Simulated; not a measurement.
Ti3Al: response to strain

The reference is Ti$_{3}$Al (space group P6_3/mmc, No. 194; a = 5.755 Å, c = 4.655 Å). Axes: x lies along a and z along c of the hexagonal cell.

Strains are applied to the cell and any free atomic positions relax; under biaxial strain the out-of-plane vector relaxes too; under stress the whole cell relaxes.

Computed with PBE (plane waves to 420 eV, PAW, no SOC), earlier PAW set.

Notes on the quantities. pressure: mean of the normal stresses, compression positive; energy relative to the base: free energy F.

```tsv
variant	pressure	volume per atom	energy relative to the base
base	0.0 GPa	16.69 Å³	0 meV/atom
biaxial strain −4.07 %, plane normal [001], relaxed out of plane	8.0 GPa	15.69 Å³	+47 meV/atom
biaxial strain −1.35 %, plane normal [001], relaxed out of plane	2.3 GPa	16.36 Å³	+4.7 meV/atom
biaxial strain −1.30 %, plane normal [001], relaxed out of plane	2.2 GPa	16.37 Å³	+4.4 meV/atom
isotropic strain −0.82 %	3.0 GPa	16.28 Å³	+3.7 meV/atom
isotropic strain +5.44 %	-13.4 GPa	19.56 Å³	+137 meV/atom
uniaxial strain ε_yy = −1.37 %	1.6 GPa	16.46 Å³	+1.9 meV/atom
uniaxial strain ε_yy = −1.15 %	1.3 GPa	16.50 Å³	+1.3 meV/atom
uniaxial strain ε_zz = −1.46 %	1.8 GPa	16.45 Å³	+2.6 meV/atom
uniaxial stress, 1 GPa tension along x	–	16.74 Å³	+0.4 meV/atom
```

Stability under load was not tested beyond the relaxation. All final runs are without spin polarisation.

The program is a code for electronic structure.
